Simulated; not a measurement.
# Response to strain in CdGa2Se4

The parent structure is CdGa$_{2}$Se$_{4}$ (space group I-4, No. 82).

```yaml
crystal:
  lattice:
    - [-2.86313, 2.86313, 5.39049]
    - [2.86313, -2.86313, 5.39049]
    - [2.86313, 2.86313, -5.39049]
  atoms:
    - { symbol: Se, position: [0.39539, 0.41686, 0.53253] }
    - { symbol: Se, position: [0.58314, 0.11567, 0.97852] }
    - { symbol: Se, position: [0.88433, 0.86285, 0.46747] }
    - { symbol: Se, position: [0.13715, 0.60461, 0.02148] }
    - { symbol: Ga, position: [0.75000, 0.25000, 0.50000] }
    - { symbol: Ga, position: [0.50000, 0.50000, 0.00000] }
    - { symbol: Cd, position: [0.00000, 0.00000, 0.00000] }
```

Cartesian axes are those of the cell as printed.

Strains are applied to the cell and any free atomic positions relax; under biaxial strain the out-of-plane vector relaxes too.

Method: PBEsol, no spin-orbit coupling.

Notes on the quantities. energy relative to the base: free energy F.

| change | electron mass | volume per atom | energy relative to the base |
|---|---|---|---|
| base | 0.18 mₑ along c, 0.11 mₑ across (at Γ) | 25.25 Å³ | 0 meV/atom |
| biaxial strain +0.75 %, plane normal [001], relaxed out of plane | (withheld) | 25.41 Å³ | +0.4 meV/atom |
| biaxial strain +1.50 %, plane normal [001], relaxed out of plane | 0.18 mₑ out of plane, 0.11 mₑ in plane (at Γ) | 25.56 Å³ | (withheld) |
| biaxial strain +2.25 %, plane normal [001], relaxed out of plane | 0.19 mₑ out of plane, 0.11 mₑ in plane (at Γ) | 25.70 Å³ | +3.1 meV/atom |
| biaxial strain +3.00 %, plane normal [001], relaxed out of plane | 0.19 mₑ out of plane, 0.11 mₑ in plane (at Γ) | 25.83 Å³ | +5.4 meV/atom |

**Question.** Complete the table.

**Answer.** 
- biaxial strain +0.75 %, plane normal [001], relaxed out of plane, electron mass: 0.18 mₑ out of plane, 0.11 mₑ in plane (at Γ)
- biaxial strain +1.50 %, plane normal [001], relaxed out of plane, energy relative to the base: +1.4 meV/atom

The levels and masses belong to the bands next to the band gap. Effective masses come from finite differences of ±0.01 Å⁻¹. No phonon test of stability was made.
